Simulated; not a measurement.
HfO2, alloy series

Consider HfO2 (space group P4_2/nmc, No. 137; a = 3.567 Å, c = 5.166 Å).

The other end (x = 1) is ZrO2 (space group P4_2/nmc, No. 137): 11.09 Å³/atom, gap 4.00 eV; this end may not be an ambient phase.

Zr replaces a fraction x of Hf; each row is one arrangement (x, atoms in the cell, starting space group or random), fully relaxed.

Method: PBEsol, scalar-relativistic without spin-orbit coupling.

Notes on the quantities. gap character: in this cell's own zone, which can be folded; bowing parameter b of this ordering: Eg = [1−x] Eg[0] + x Eg[1] − b x [1−x].

```tsv
case	gap character	volume per atom	bowing parameter b of this ordering
base	–	10.96 Å³	–
x(Zr) = 0.25, 12 atoms, Amm2	indirect, Z → Γ	10.99 Å³	0.4 eV
x(Zr) = 0.25, 12 atoms, P-4m2	indirect, M → Γ	10.99 Å³	0.6 eV
x(Zr) = 0.25, 12 atoms, I-42m	direct at Γ	10.99 Å³	0.2 eV
x(Zr) = 0.5, 6 atoms, P-4m2	indirect, A → Γ	11.02 Å³	0.2 eV
x(Zr) = 0.5, 12 atoms, Pmmn	direct at Γ	11.02 Å³	0.4 eV
x(Zr) = 0.5, 12 atoms, P2_1/m	indirect, C₂ → Γ	11.02 Å³	0.2 eV
x(Zr) = 0.75, 12 atoms, P-42m	indirect, k = (0, 0.429, 0) in the run's primitive reciprocal basis → Γ	11.06 Å³	0.2 eV
x(Zr) = 0.75, 12 atoms, I-42m	indirect, S₀–Γ (33 % along) → Γ	11.05 Å³	0.1 eV
x(Zr) = 0.75, 12 atoms, Pmm2	indirect, k = (0.222, 0.400, 0) in the run's primitive reciprocal basis → Γ	11.05 Å³	0.2 eV
```

Each cell is one ordered arrangement of few atoms, which overstates ordering effects compared with a random alloy. With Hf present, leaving out spin-orbit coupling can change the band edges. Stability against distortions was not tested. This is not the structure that HfO2 has at room temperature and ambient pressure. This is not the structure that ZrO2 has at room temperature and ambient pressure. Labels are those of the standard path for the cell's own space group.
